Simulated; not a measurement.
Adsorption energy and surface dipole of N on the 1x1 (101) (indexed on the two-atom tetragonal cell) surface of TiAl (cut with top plane Al + Ti), one in a 2x1 cell, started at the site 'bridge Ti-Ti (span 2.8 Å)', worked from the runs' numbers; total energies count from the potentials' own zero.

These are PBE (plane waves to 420 eV, PAW) values and carry that method's errors.

Set-up: 17 atoms, 7.1 Å thick at the start under the adsorbate (thin: gaps and levels are the slab's own); mesh 5x6x1; 0.1 eV smearing; dipole correction on; 8 atoms held, the rest relaxed; symmetry of the start imposed; no spin, no spin-orbit, no U, no dispersion correction. At the end it is bonded to Al + 2 Ti. In PBE it is, or lies within 0.03 eV of, the lowest of the starts that converged.

| quantity | value |
|---|---|
| slab with the adsorbate | -24683.843 eV |
| clean slab, same cell and mesh | -24297.872 eV |
| reference, ½ N2(g) | -384.013 eV |
| area of the cell | 27.99 Å² |
| change of the step from the bottom to the top vacuum level | 0.691 eV |

**Question.** What is the adsorption energy against this reference?

**Answer.** E(slab + adsorbate) − E(slab) − E(reference) = -1.96 eV, so in this state the adsorbate is more stable than in the reference, at a coverage of 3.57 a nm².

**Question.** What dipole does adsorption add to the slab along the outward normal (Helmholtz relation, ε₀ = 0.005526 e/(V·Å))?

**Answer.** p = −ε₀·A·ΔV = -0.107 e·Å = -0.51 D; its negative end points to the vacuum, which raises the vacuum level.
